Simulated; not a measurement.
Start of a relaxation of fluorite-type CoSi2 (1 1 0) on silicon (1 1 0) (film strained to the substrate, faces as cut), prepared with a machine-learned potential:

```xyz
34
Lattice="3.8679 0.0000 0.0116 3.8679 5.4700 0.2838 1.6971 2.7674 26.8682" Properties=species:S:1:pos:R:3 pbc="T T T"
Si     2.9915     3.3885     3.0463
Si     4.9246     4.7441     3.1013
Si     4.9843     6.1460     1.1477
Si     3.0363     2.1154     1.0905
Si     2.9645     3.1749     6.8913
Si     4.8985     4.5424     6.9633
Si     4.9085     6.0159     5.0999
Si     2.9738     1.9106     4.8942
Si     2.9484     2.9634    10.7415
Si     4.8820     4.3293    10.8225
Si     4.8888     5.8022     8.9595
Si     2.9545     1.7003     8.7465
Si     2.9472     2.7786    14.5343
Si     4.8816     4.2205    14.7676
Si     4.8783     5.6044    12.8119
Si     2.9445     1.4882    12.5892
Co     2.9493     2.6138    18.3878
Co     4.8790     5.4185    16.6739
Co     2.9402     2.4388    22.0914
Co     4.8729     5.2693    20.4015
Co     2.8766     2.2620    25.8221
Co     4.8535     5.0816    24.1118
Si     4.8798     4.0157    18.5318
Si     2.9502     4.1969    16.7812
Si     6.8170     6.8112    16.7743
Si     4.8802     6.7442    18.5939
Si     4.8651     3.7850    22.1577
Si     2.9383     3.9228    20.3392
Si     6.8060     6.6418    20.4589
Si     4.8641     6.5343    22.3208
Si     4.8242     3.5038    25.7332
Si     2.9090     3.6814    23.9700
Si     6.7830     6.4268    24.1805
Si     4.8207     6.3520    26.0016
```

Method: PBE (plane waves to 420 eV, PAW). Spin–orbit coupling is left out; the runs are not spin-polarised. Its k-point mesh 10×6×1, Fermi–Dirac width 0.05 eV.

Held fixed: cell quantities a, b, gamma; free forces relaxed under 0.04 eV/Å.

### Question
What does it relax into, and how much energy is released?

### Answer
The energy falls by 0.358 eV, and the end has space group P1.

```xyz
34
Lattice="3.8678 -0.0006 0.0222 3.8675 5.4656 0.3623 1.7699 3.0973 26.8989" Properties=species:S:1:pos:R:3 pbc="T T T"
Si     3.0536     3.5402     3.1074
Si     4.9874     4.8969     3.1454
Si     5.0001     6.3033     1.2257
Si     3.0614     2.2938     1.1108
Si     3.0289     3.2911     6.9325
Si     4.9626     4.6570     7.0227
Si     4.9751     6.1437     5.1693
Si     3.0411     2.0382     4.9273
Si     3.0064     3.0560    10.7759
Si     4.9400     4.4162    10.8971
Si     4.9514     5.9027     9.0436
Si     3.0174     1.8030     8.7707
Si     2.9855     2.8010    14.5927
Si     4.9205     4.2570    14.8408
Si     4.9297     5.6631    12.9210
Si     2.9965     1.5542    12.5959
Co     2.9724     2.9207    18.3963
Co     4.9160     5.6083    16.7430
Co     2.9515     2.6547    22.1508
Co     4.8960     5.5362    20.4528
Co     2.9295     2.5839    25.8603
Co     4.8741     5.2704    24.2076
Si     4.9055     4.2162    18.5887
Si     2.9815     4.4792    16.7800
Si     6.8495     6.9878    16.9322
Si     4.9058     7.0193    18.6571
Si     4.8860     4.0140    22.2161
Si     2.9623     4.1768    20.3878
Si     6.8295     6.8648    20.5521
Si     4.8848     6.7917    22.4140
Si     4.8645     3.7131    25.8250
Si     2.9403     3.9752    24.0149
Si     6.8085     6.6369    24.3087
Si     4.8625     6.6704    26.0329
```
